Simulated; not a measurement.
BN (Fmm2), r2SCAN+D4, rigid bands. Band gap 4.01 eV, N_c = 1.49e19 cm⁻³ and N_v = 5.44e19 cm⁻³ at 300 K, conductivity masses along x (a = (0.00, 3.33, 2.16) Å; b = (1.25, 0.00, 2.16) Å; c = (1.25, 3.33, 0.00) Å) of 2.35 mₑ (electrons) and 0.809 mₑ (holes). Take k_BT = 0.02585 eV.

Q: Find the intrinsic carrier density and the intrinsic Fermi level.

A: n_i = √(N_c N_v) exp(−E_g/2k_BT) = 2.85e19 × exp(−77.56) = 5.9e-15 cm⁻³. The level lies (k_BT/2) ln(N_v/N_c) = 17 meV from mid-gap (positive towards the conduction band). Each 0.1 eV added to the gap lowers n_i by a factor of 6.9.

Q: What thermal injection velocity √(2k_BT/πm) limits a ballistic channel along the direction named?

A: 3.51e6 cm/s for electrons and 5.98e6 cm/s for holes, a ratio of √(m_h/m_e) = 0.587, for dilute carriers.

Q: A film of it is 5 nm thick, with its normal along the direction named. Estimate the confinement energies in an infinite well.

A: ħ²π²/(2m t²) = 0.376 eV·nm²/(m/mₑ × t²) gives 6.40 meV for electrons and 18.6 meV for holes, so the gap would widen to about 4.03 eV. Finite barriers and nonparabolic bands lower this, and with several valleys or bands the heaviest mass along the normal sets the lowest level, not this average.

Rigid bands with the computed gap; masses take one relaxation time for all states. Spin-orbit coupling is left out. Geometry: cell and atoms relaxed with r2SCAN+D4.

Computed structure with no diffraction record at hand here (it may be known, metastable or hypothetical): BN (Fmm2).
